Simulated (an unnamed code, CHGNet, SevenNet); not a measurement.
Equilibrium lattice constant a of Zr2Si (I4/mcm, No. 140, 6 atoms in the cell; start mp-1278) at several levels of theory

No measured value is used here.

| level (code) | value (Å) |
|---|---|
| CHGNet 0.3.0 | 6.536 |
| CHGNet-r²SCAN | 6.415 |
| SevenNet-l3i5 | 6.634 |
| LDA (unnamed code) | 6.499 |
| PBE (unnamed code) | 6.626 |
| PBEsol (unnamed code) | 6.554 |
| PBE-D3(BJ) (unnamed code) | 6.545 |
| r²SCAN (unnamed code) | 6.629 |
| r²SCAN+rVV10 (unnamed code) | 6.613 |

CHGNet 0.3.0, CHGNet-r²SCAN, SevenNet-l3i5, LDA, PBE, PBEsol, PBE-D3(BJ), r²SCAN, r²SCAN+rVV10: the relaxation could not lower the start's symmetry, so the cell can be a saddle point above a distorted one. Cutoffs differ between the levels. The unnamed code's density-functional and Hartree–Fock values are scalar-relativistic unless marked +SOC, with PAW data made under PBE.

Machine-learned potentials (CHGNet 0.3.0, CHGNet-r²SCAN, SevenNet-l3i5) are trained on DFT data: a solid inside that data is no test of them.

A start named mp-… is a Materials Project structure, which need not be a measured phase.

The unnamed code is a program for electronic structure.
